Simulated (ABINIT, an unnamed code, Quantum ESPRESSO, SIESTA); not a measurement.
**One structure in several programs: CdF₂ (Fm-3m, 3 atoms in the cell)**

Self-consistent single point.

```
CELL_PARAMETERS angstrom
      0.00000     2.72077     2.72077
      2.72077     0.00000     2.72077
      2.72077     2.72077     0.00000
ATOMIC_POSITIONS crystal
  Cd 0.00000 0.00000 0.00000
  F  0.25000 0.25000 0.25000
  F  0.75000 0.75000 0.75000
```

Shared settings, as the unnamed code writes them: kpoints.mp_grid.grid = 1 1 1; scf.occupations.method = fermi_dirac; scf.occupations.width = 0.02 eV. Potentials and cutoffs stand in the table.

```json
[
 {"code": "Quantum ESPRESSO", "model": "PBEsol, PseudoDojo standard norm-conserving (PBESOL) pseudopotentials", "pressure (GPa)": "18.08", "cutoff": "105 Ry"},
 {"code": "unnamed code", "model": "PBEsol, PAW files made with PBE", "pressure (GPa)": "17.93", "cutoff": "420 eV"},
 {"code": "ABINIT", "model": "PBEsol, PAW (JTH v2.0 PBE PAW, files made for PBE)", "pressure (GPa)": "18.63", "cutoff": "24 Ha"},
 {"code": "SIESTA", "model": "GGA PBEsol, numerical atomic orbitals DZP, PseudoDojo PBEsol standard norm-conserving potentials (rewritten from UPF to PSML)", "pressure (GPa)": "3.47", "cutoff": "grid 350 Ry"}
]
```

The spread over the programs that give each value: pressure within 15.16 GPa.

SIESTA uses small atom-centred bases, whose incompleteness enters pressures, forces and empty levels differently from a plane-wave cutoff. The unnamed code's pressure is given at a fixed set of plane waves, as the other plane-wave codes print theirs; with its correction for the finite basis it is 18.59 GPa (the shift of 0.66 GPa shows how far the cutoff is from converged). In the pressure, SIESTA (by 14.61) lies more than 1 GPa from the median of the plane-wave programs.

On the base mesh (7 7 7) the same programs gave: the unnamed code pressure -3.61 GPa, gap on the mesh 2.890 eV; Quantum ESPRESSO pressure -3.32 GPa; ABINIT pressure -3.72 GPa; SIESTA pressure -9.68 GPa.

A single k-point is far too coarse for this small cell: it turns the pressure from negative to positive in every program. The table therefore compares the programs at equal settings and doesn't give the pressure of CdF₂ at this volume. SIESTA also lies much further from the plane-wave programs at the single k-point than on the base mesh, so its distance in the table can't be read as the error of its basis alone.

The starting cell comes from a database of computed structures (which also holds hypothetical and non-ambient phases and stackings), without a prior relaxation at this level. Its lattice was rescaled by a random factor within 2.5 % of one.

Left out of this page: GPAW, Elk and FLEUR (not drawn, or without a comparable value); CP2K (on another mesh).

Keys are those of the unnamed code.
